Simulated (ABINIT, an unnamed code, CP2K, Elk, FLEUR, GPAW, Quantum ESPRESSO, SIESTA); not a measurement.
**One structure in several programs: a (001) slab of ZrS2 (cut from a parent of space group no. 164; 6 atoms in the cell)**

Self-consistent single point.

```yaml
crystal:
  lattice:
    - [3.66000, 0.00000, 0.00000]
    - [-1.83000, 3.16965, 0.00000]
    - [0.00000, 0.00000, 18.73000]
  atoms:
    - { symbol: Zr, position: [0.00000, 0.00000, 0.34463] }
    - { symbol: Zr, position: [0.00000, 0.00000, 0.65537] }
    - { symbol: S, position: [0.33333, 0.66667, 0.42232] }
    - { symbol: S, position: [0.66667, 0.33333, 0.26695] }
    - { symbol: S, position: [0.33333, 0.66667, 0.73305] }
    - { symbol: S, position: [0.66667, 0.33333, 0.57768] }
```

All programs got the same cell, k-point mesh and kind of occupations (in the unnamed code's words: kpoints.mp_grid.grid = 5 5 1; scf.occupations.method = gaussian; scf.occupations.width = 0.0073 Ry); potentials, basis and cutoffs are each program's usual ones.

```json
[
 {"code": "CP2K", "model": "PBE, GPW, DZVP-MOLOPT-SR-GTH basis, GTH-PBE potentials (GTH_POTENTIALS)", "largest force (eV/Å)": "0.099", "gap on the mesh (eV)": "1.128", "k-points": "13", "cutoff": "grid 500 Ry"},
 {"code": "SIESTA", "model": "GGA PBE, numerical atomic orbitals DZP, PseudoDojo PBE standard norm-conserving potentials (rewritten from UPF to PSML)", "largest force (eV/Å)": "0.158", "gap on the mesh (eV)": "0.933", "k-points": "13", "cutoff": "grid 400 Ry"},
 {"code": "ABINIT", "model": "PBE, PAW (JTH v2.0 PBE PAW)", "largest force (eV/Å)": "0.087", "gap on the mesh (eV)": "1.124", "k-points": "5", "cutoff": "21 Ha"},
 {"code": "unnamed code", "model": "PBE, default PAW files", "largest force (eV/Å)": "0.063", "gap on the mesh (eV)": "1.126", "k-points": "5", "cutoff": "default"},
 {"code": "FLEUR", "model": "PBE, all-electron FLAPW (FLEUR, film geometry), scalar-relativistic valence", "largest force (eV/Å)": "–", "gap on the mesh (eV)": "1.129", "k-points": "5", "cutoff": "Kmax 4.6 1/bohr"},
 {"code": "Quantum ESPRESSO", "model": "PBE, PseudoDojo standard norm-conserving (PBE) pseudopotentials", "largest force (eV/Å)": "0.054", "gap on the mesh (eV)": "1.122", "k-points": "5", "cutoff": "70 Ry"},
 {"code": "Elk", "model": "PBE, all-electron FP-LAPW, Elk's shipped species files, APW+lo basis with extra local orbitals", "largest force (eV/Å)": "–", "gap on the mesh (eV)": "1.089", "k-points": "5", "cutoff": "rgkmax 7.5"},
 {"code": "GPAW", "model": "PBE, GPAW PAW datasets PBE (gpaw-data 1.0.1)", "largest force (eV/Å)": "0.092", "gap on the mesh (eV)": "–", "k-points": "5", "cutoff": "600 eV"}
]
```

Size of the force on each atom (eV/Å): Sizes of forces hide their directions.

```tsv
code	Zr1	Zr2	S3	S4	S5	S6
CP2K	0.019	0.019	0.099	0.008	0.008	0.099
SIESTA	0.068	0.068	0.158	0.130	0.130	0.158
ABINIT	0.050	0.050	0.087	0.010	0.010	0.087
unnamed code	0.050	0.050	0.063	0.040	0.040	0.063
Quantum ESPRESSO	0.050	0.050	0.054	0.048	0.048	0.054
GPAW	0.050	0.050	0.092	0.010	0.010	0.092
```

A dash marks a value that a program does not give, or that is left out as unsure.

No gap is tabulated for GPAW: it is not read from that output, or partly filled or unconverged empty levels leave it unsure.

Gaps are read on the mesh. Another mesh or the band path gives a smaller gap, so these values are not converged in the mesh.

The spread over the programs that give each value: largest force within 0.104 eV/Å; gap on the mesh within 0.196 eV.

The starting cell has typed, rounded lattice constants, without a prior relaxation at this level. The slab is cut from that crystal, and its faces are unrelaxed. On the unnamed code's run: Spin polarisation is off, though cut faces can carry moments; a gap of a slab can lie between surface states. Another mesh or the band path of this cell gives a smaller gap, so this value is not converged in the mesh.

**Question.** Why do the programs differ, and what cannot be compared?

**Answer.** Differences of this kind can come from the potentials, where these differ, and from what each basis and cutoff leave unconverged. The zero of total energies and Fermi levels follows the potentials and each program's conventions, so they are not compared here. CP2K and SIESTA use small atom-centred bases, whose incompleteness enters pressures, forces and empty levels differently from a plane-wave cutoff. FLEUR and Elk treat all electrons, but the usual bases taken here (sphere radii, linearisation, local orbitals, empty states) were not tested for convergence, so the values are no reference for the others. The unnamed code's smearing width was typed in Ry to four decimals, so it matches the others to a few per cent. The programs reduce the same mesh by symmetry to different extents, which changes the work and not the result. In the gap, SIESTA (by 0.191) lies more than 0.12 eV from the median of the plane-wave programs. In the force vectors, SIESTA (by 0.233) lies more than 0.08 eV/Å from the median of the plane-wave programs.

The unnamed code is an electronic-structure program.

Keys are those of the unnamed code.
